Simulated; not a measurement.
BN (F-43m) under uniaxial stress along [111] (compression positive): hole conductivity mass by PBE, rigid bands (plane waves, PAW, scalar-relativistic). The unloaded cell, whose axes the loads refer to:

```cif
data_B4N4
_chemical_formula_sum 'B4 N4'
_space_group_name_H-M_alt 'F-43m'
_space_group_IT_number 216
_space_group_name_Hall 'F -4 2 3'
_cell_length_a 3.60568
_cell_length_b 3.60568
_cell_length_c 3.60568
_cell_angle_alpha 90.000
_cell_angle_beta 90.000
_cell_angle_gamma 90.000
loop_
_atom_site_label
_atom_site_type_symbol
_atom_site_symmetry_multiplicity
_atom_site_Wyckoff_symbol
_atom_site_fract_x
_atom_site_fract_y
_atom_site_fract_z
_atom_site_occupancy
B1 B 4 a 0.00000 0.00000 0.00000 1
N1 N 4 d 0.75000 0.75000 0.75000 1
```
(The calculation used a cell of 2 atoms; values per cell refer to that cell.)

| uniaxial stress along [111] (compression positive) (GPa) | volume per atom (Å³) | hole conductivity mass (mₑ) |
|---|---|---|
| -9 | 5.91 | 0.703 |
| 0 | 5.86 | ? |
| 9 | 5.82 | 0.669 |
| 27 | 5.73 | 0.636 |

Q: Fit a straight line to ln(hole conductivity mass) against the load over the rows given, and predict the row at 0 GPa.

A: The means are x̄ = 9.000 GPa and ȳ = -0.4023; Σ(x − x̄)(y − ȳ) = -1.803 and Σ(x − x̄)² = 648.0, so the slope is -0.278 % per GPa, and the rows given lie within 0.034 % of the line. At 0 GPa the line gives 0.686 mₑ; the calculation gives 0.696 mₑ, 1.5 % from it.

Masses are for dilute carriers at 300 K, harmonic means over directions unless an axis is named. Spin-orbit coupling is left out. Stresses and pressures are the targets of the relaxation. The structure type is held at every load. Geometry: cell and atoms relaxed with PBEsol.
